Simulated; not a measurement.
The structure below was relaxed with r2SCAN, no spin-orbit coupling.

Space group P6₃mc (No. 186); a = b = 3.183 Å, c = 5.184 Å, α = β = 90.00°, γ = 120.00°

| atom | site | symmetry | x | y | z |
|---|---|---|---|---|---|
| Ga | 2b | 3m. | 0.6667 | 0.3333 | 0.0010 |
| N | 2b | 3m. | 0.3333 | 0.6667 | 0.1242 |

Task: Write out a cell with all atoms.

Result: 
```cif
data_Ga2N2
_chemical_formula_sum 'Ga2 N2'
_space_group_name_H-M_alt 'P 1'
_space_group_IT_number 1
_cell_length_a 3.18309
_cell_length_b 3.18309
_cell_length_c 5.18363
_cell_angle_alpha 90.000
_cell_angle_beta 90.000
_cell_angle_gamma 120.000
loop_
_space_group_symop_operation_xyz
  'x, y, z'
loop_
_atom_site_label
_atom_site_type_symbol
_atom_site_fract_x
_atom_site_fract_y
_atom_site_fract_z
_atom_site_occupancy
Ga1 Ga 0.66667 0.33333 0.00099 1
Ga2 Ga 0.33333 0.66667 0.50099 1
N1 N 0.66667 0.33333 0.62421 1
N2 N 0.33333 0.66667 0.12421 1
```
This is the conventional cell.

Stability against distortions was not tested. The cell was made from InN by this change: In → Ga.
